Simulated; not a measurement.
The reference is FeRh in the CsCl type structure (space group Pm-3m, No. 221; ferromagnetic; relaxed with 0.1 eV smearing).

```xyz
2
Lattice="2.9652 0.0000 0.0000 0.0000 2.9652 0.0000 0.0000 0.0000 2.9652" Properties=species:S:1:pos:R:3 pbc="T T T"
Fe     0.0000     0.0000     0.0000
Rh     1.4826     1.4826     1.4826
```

Cartesian axes are those of the cell as printed.

Calculations: PBEsol, no SOC.

Base values:

```
Property               Result
--------------  -------------
Magnetic state  ferromagnetic
```

Now apply this change: uniaxial stress, 2 GPa compression along z, with the cell and atoms free to relax against it.

Q: Predict the new magnetic state, mean lateral Poisson ratio and energy relative to the base.

A: The magnetic state is still ferromagnetic; the mean lateral Poisson ratio comes out as 0.40; the energy goes up by 1.1 meV/atom.

The magnetic state is the one reached from the starting moments; the real material's order can differ, and small cells can't hold many antiferromagnetic ones. Load acts through the strain it causes; cell and atoms are relaxed under it. Stability under load was not tested beyond the relaxation.
